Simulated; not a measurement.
Zinc-blende ZnO (metastable phase), treated with r²SCAN50 (plane waves, PAW).

Numerical settings: plane-wave cutoff 520 eV, 8×8×8 k mesh, Fermi–Dirac smearing 0.01 eV, scalar-relativistic PAW data made under PBE.

Energies at three volumes about the minimum:

| V (Å³/atom) | E − E_lowest (meV/atom) |
|---|---|
| 11.178 | 5.17 |
| 11.464 | 0.00 |
| 11.821 | 4.02 |

**Question.** Fit a parabola by hand: where is the minimum, what lattice constant follows, and what is the bulk modulus?

**Answer.** Slopes: (0.00 − 5.17)/(11.464 − 11.178) = -18.077 and (4.02 − 0.00)/(11.821 − 11.464) = 11.261 meV/Å³. Curvature E″ = 2 × (11.261 − (-18.077))/(11.821 − 11.178) = 91.253 meV/Å⁶. From the middle of the first interval, the slope vanishes at V0 = 11.3210 − (-18.077)/91.253 = 11.519 Å³/atom. B = V0 E″ = 11.519 × 91.253 meV/Å³ × 0.1602 GPa per meV/Å³ = 168 GPa. With 8 atoms in the cube, a = (8 × 11.519)^(1/3) = 4.517 Å. The full Birch–Murnaghan fit to all volumes gives V0 = 11.511 Å³/atom and B0 = 166 GPa.

Note: the relaxation could not lower the start's symmetry, so the cell can be a saddle point above a distorted one.
